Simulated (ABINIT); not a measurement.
**Several settings converged on InN (P3m1, 4 atoms in the cell)**

```
CELL_PARAMETERS angstrom
      1.76115    -3.05040     0.00000
      1.76115     3.05040     0.00000
      0.00000     0.00000     5.67150
ATOMIC_POSITIONS crystal
  In 0.66667 0.33333 0.50882
  In 0.33333 0.66667 0.00000
  N  0.66667 0.33333 0.87900
  N  0.33333 0.66667 0.37900
```

Base method: PBE, norm-conserving pseudopotentials (PseudoDojo nc-sr-05 PBE standard) (plane waves; ABINIT 10.0.3).

Base settings: pseudos = [In.upf, N.upf]; ecut = 1143 eV; occopt = 3; tsmear = 0.05 eV; ngkpt = 3 3 2; nshiftk = 1; shiftk = 0 0 0; potentials = PseudoDojo nc-sr-05 PBE standard; nband = 24; kptopt = 1.

The count of work is k-points × plane waves × bands × iterations; it is no time. 

**The cutoff for other potential files**

Level: DFT, PBE, plane waves, PAW (JTH v2.0 PBE PAW).

In this ladder: pseudos = [In.GGA_PBE-JTH.xml, N.GGA_PBE-JTH.xml]; potentials = JTH v2.0 PBE PAW; pawxcdev = 0. Moved along: pawecutdg.

The second cell is the first with its lattice scaled by 0.98.

The mesh stays at the base's, so the ladder's end is converged at best in this setting alone.

Only quantities that move along the ladder and can be compared are tabulated.

```tsv
ecut	free energy less the last step's (meV/atom)	energy of the compressed cell less the first (meV/atom)	pressure (GPa)	largest difference of a force vector from the last step's (eV/Å)	count of work / last
327 eV	1185.12	72.67	-32.07	0.015	0.097
381 eV	581.73	69.91	-8.85	0.003	0.13
490 eV	171.64	68.97	0.82	0.015	0.19
599 eV	55.93	73.55	6.92	0.010	0.26
707 eV	40.80	73.81	7.57	0.008	0.35
844 eV	21.55	73.98	7.55	0.005	0.43
1061 eV	11.87	73.79	7.87	0.008	0.65
1415 eV	0.00	73.82	8.10	0.000	1.0
```

Coarsest ecut that holds the free energy within 5 meV/atom: not settled: the last two steps still differ by 12 meV/atom, over half the tolerance, so the ladder does not show it.

State of the pressure at the end of the ladder: still drifting one way, by 0.55 GPa over the last two steps, so the last step is no safe reference.

At the lowest cutoff the pressure lies 40.2 GPa under the last step's, the usual sign of Pulay stress in an incomplete plane-wave basis.

**The setting fft**

The mesh stays at the base's, so the ladder's end is converged at best in this setting alone.

Only quantities that move along the ladder and can be compared are tabulated.

```tsv
boxcutmin	free energy less the last step's (meV/atom)	pressure (GPa)	largest difference of a force vector from the last step's (eV/Å)
1.2	-2.98	8.92	0.037
1.5	0.00	8.68	0.000
1.8	0.00	8.68	0.000
2.5	0.00	8.68	0.000
```

Coarsest boxcutmin that holds the forces within 0.01 eV/Å of the last step, with all finer ones: 1.5; the step before is off by 0.037 eV/Å.

Coarsest boxcutmin that holds the pressure within 0.2 GPa of the last step, with all finer ones: 1.5; the step before is off by 0.24 GPa.

Coarsest boxcutmin that holds the free energy within 0.5 meV/atom of the last step, with all finer ones: 1.5; the step before is off by 3.0 meV/atom.

On the base run: the starting cell has typed, rounded lattice constants, without a prior relaxation at this level. Its lattice was rescaled by up to half a per cent. One atom was moved a little off its site on purpose. In the base run, with a pressure of about 9 GPa the cell is away from its equilibrium volume at this level. The run gives no clean gap (levels at the Fermi energy touch, overlap or are partly filled at this smearing), which alone does not show that the compound is a metal. Without a gap this mesh is coarse (it stands for a supercell whose shortest vector is 11 Å).
